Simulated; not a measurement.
Start from VN in the rock salt structure (space group Fm-3m, No. 225; a = 4.1182 Å; relaxed with 0.1 eV smearing). Axes: x, y, z lie along the cube axes.

(Cell as relaxed with PBE.)

Levels (PAW, earlier PAW set): PBE (420 eV, spin-orbit coupling left out); r2SCAN (500 eV, no SOC).

Each level relaxes its own structure.

| base | PBE | r2SCAN |
|---|---|---|
| volume per atom | 8.73 Å³ | 8.74 Å³ |
| lattice parameter a | 411.8 pm | 411.9 pm |
| band gap | zero | zero |
| largest site moment | 0.00 μB | 0.67 μB |

Perturbation: biaxial strain +3.17 %, plane normal [111], relaxed out of plane (Cartesian); in-plane vectors clamped, the third vector and the atoms free.

| quantity | PBE | r2SCAN |
|---|---|---|
| energy relative to the base (free energy F) | +26 meV/atom | +16 meV/atom |
| ratio −ε⊥/ε∥ | 0.89 | 0.83 |
| pressure (mean of the normal stresses, compression positive) | -9.8 GPa | -6.4 GPa |

PBE's energy relative to the base lies 10 meV/atom above r2SCAN's; PBE's ratio −ε⊥/ε∥ lies 0.06 above r2SCAN's; PBE's pressure lies 3.4 GPa below r2SCAN's. Neither level is exact; r2SCAN is the comparison here, not a measurement.

r2SCAN's base is ferromagnetic (one V atom per cell), while PBE's runs are non-magnetic, so the differences mix the functional with the magnetic state. Real rock salt VN is a metal without magnetic order, and a superconductor at low temperature; the moment in the r2SCAN base is a failure of that level. No phonon test of stability was made. Starting moments died away, wholly or in part, for the base; another magnetic solution may exist. Spin-polarised in the final run: r2SCAN biaxial strain +3.17 %, plane normal [111], relaxed out of plane and r2SCAN base; the other runs are not.
